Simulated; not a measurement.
Band offset of CaO/NaF (001) on CaO by the potential line-up, from a (001) superlattice of 14 layers of CaO and 6 of NaF (both in the rock salt type), in-plane lattice that of CaO; the cell holds Ca14O14Na6F6. Offsets are the edge of NaF less that of CaO.

Methods: PBE (plane waves to 420 eV, PAW); HSE06 (plane waves to 420 eV, PAW). Geometries and values that name no level are of the first. Spin–orbit coupling is left out; PBE gaps are too small against experiment. Its k-point mesh 7×7×1, Fermi–Dirac width 0.01 eV. HSE06 ran on meshes of its own (6×6×4); its edges and gaps are taken over the mesh and over extra points off it, mostly where PBE has its edges.

```
quantity (eV)                                          CaO     NaF
---------------------------------------------------  -----  ------
valence edge over the bulk's mean potential (HSE06)  2.710  -3.179
conduction edge over the same (HSE06)                8.023   4.813
```

In the superlattice the mean electrostatic potential energy in NaF lies +2.180 eV against that in CaO (PBE).

Question: Work out the offsets and the type of alignment.

Answer: Valence: -3.179 − (2.710) + (+2.180) = -3.71 eV. Conduction: 4.813 − (8.023) + (+2.180) = -1.03 eV. The junction is type II (staggered).
